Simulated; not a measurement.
The reference is PbSe in the rock salt structure (space group Fm-3m, No. 225; a = 6.2178 Å). Axes: x, y, z lie along the cube axes.

Calculations: PBE (PAW; 420 eV plane waves; no SOC).

Base values:

```
Item         Result
--------  ---------
Pressure  -0.1 kbar
Band gap    0.43 eV
```

The change: tensile biaxial strain of 3.00 % in the plane normal to [001], as in epitaxy on a mismatched substrate; the out-of-plane cell vector and the atoms relax.

Problem. Estimate the effect on the out-of-plane strain, energy relative to the base, pressure and band gap.

Solution. The out-of-plane strain is -0.63 %; the energy goes up by 19 meV/atom; the pressure (mean of the normal stresses, compression positive) drops by 20.3 kbar (-0.1 kbar → -20.4 kbar); the band gap increases by 0.11 eV (0.43 eV → 0.54 eV).

Spin-orbit coupling, missing from the scalar runs, can matter with Pb. No phonon test of stability was made.
